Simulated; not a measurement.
Worked calculations on one periodic cell of amorphous Ti$_{24}$O$_{48}$: Ti24O48, 72 atoms, volume 950.7 Å³, made by a melt-quench on the CHGNet potential and relaxed with DFT. O atoms were pushed apart under 1.9 Å during the dynamics, to hinder bonds among them. It is a model cell: composition and starting density were chosen by hand, and all elements were melted together. These are PBE, scalar-relativistic without spin-orbit coupling (plane waves to 420 eV, PAW) values and carry that method's errors. Sampling: a 2×2×2 Γ-centred mesh; Fermi-Dirac width 0.02 eV; no spin polarisation. Its volume was held where the quench left it, its shape was held as a cube, and it stands at a mean pressure of 0.6 GPa with stress components up to 0.8 GPa; the relaxation ran on the zone centre alone. Its density went from a set 3.35 to 3.35 g/cm³. The cell is small and was quenched far faster than a real film, so it is one sample of the glass.

Total energies at the same level (extrapolated to zero smearing): the glass cell -87319.491 eV at 0.6 GPa; anatase TiO2, relaxed, -7277.5000 eV for 6 atoms.

How much energy would crystallisation to that phase release at 0 K?

Per atom: -87319.491/72 − (-7277.5000/6) = -1212.7707 − (-1212.9167) = +0.1460 eV. A formula unit has 3 atoms, so this is 3 × 0.1460 = 0.438 eV, or 42 kJ/mol (1 eV = 96.485 kJ/mol). Read it as an upper bound for a slowly cooled glass; no measured value is set beside it.

Count formal charges (Ti +4, O -2). What does the count lead one to expect at the Fermi level, and what does the calculation give?

24 × (+4) + 48 × (-2) = 0. The charges balance, so the anion-derived valence states can be full and a gap can open. On this mesh the highest filled and lowest empty level lie 2.69 eV apart, the PBE gap of this cell.
